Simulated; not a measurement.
Consider a 20-atom cell of La(Ga,In)O3 started in the perovskite structure, site fractions Ga 0.500, In 0.500, short-range order -0.33 among the nearest mixed sites of the first mixed sublattice (0 is random, a negative value favours unlike neighbours), space group P1 at the end. Its start, already relaxed with the learned potential CHGNet:

```xyz
20
Lattice="4.0150 3.9843 -0.0023 -4.1124 4.0815 0.0003 -0.0024 -0.0011 8.1900" Properties=species:S:1:pos:R:3 pbc="T T T"
La     0.2769    -0.1523     0.0135
La    -0.2734     0.1892     4.1016
La     0.0617     3.8087    -0.0011
La    -0.1571     4.2922     4.0964
In     2.0097     2.0148     2.0498
In     2.0073     2.0040     6.1433
Ga    -2.0507     2.0642     2.0587
Ga    -2.0585     2.0513     6.1549
O      2.2689     2.5681     0.0004
O      1.7507     1.4538     4.0940
O     -2.5924     1.7846    -0.0038
O     -1.5152     2.3317     4.0954
O     -1.7038     3.9864     1.6010
O     -1.7290     3.9764     6.5949
O      1.6151     4.1281     2.4956
O      1.6296     4.1130     5.6878
O     -0.1137     1.6595     1.6164
O     -0.1176     1.6580     6.5800
O      0.0235     6.4653     2.4652
O      0.0184     6.4175     5.6960
```

Level of theory: PBE (plane waves to 420 eV, PAW). No spin–orbit coupling; PBE gaps are too small against experiment. Its k-point mesh 4×4×3, Fermi–Dirac width 0.01 eV.

### Question
Predict the alloy's PBE gap after relaxation of cell and atoms. Also estimate from the start, which lies close to the relaxed structure, its volume and its La–O, In–O and cation–La distances.

### Answer
| Item | Result |
|---|---|
| volume per atom | 13.42 Å³ |
| La–O bonds (within 1.22 times the sum of covalent radii) | 2.617 Å on average, from 2.381 to 2.955 (32) |
| In–La cation distances, not bonds (within 1.22 times the sum of covalent radii) | 3.529 Å on average, from 3.343 to 3.767 (16) |
| Ga–La cation distances, not bonds (within 1.22 times the sum of covalent radii) | 3.527 Å on average, from 3.292 to 3.819 (16) |
| In–O bonds (within 1.22 times the sum of covalent radii) | 2.174 Å on average, from 2.130 to 2.199 (12) |
| PBE gap over the mesh and listed points off it | 2.83 eV |
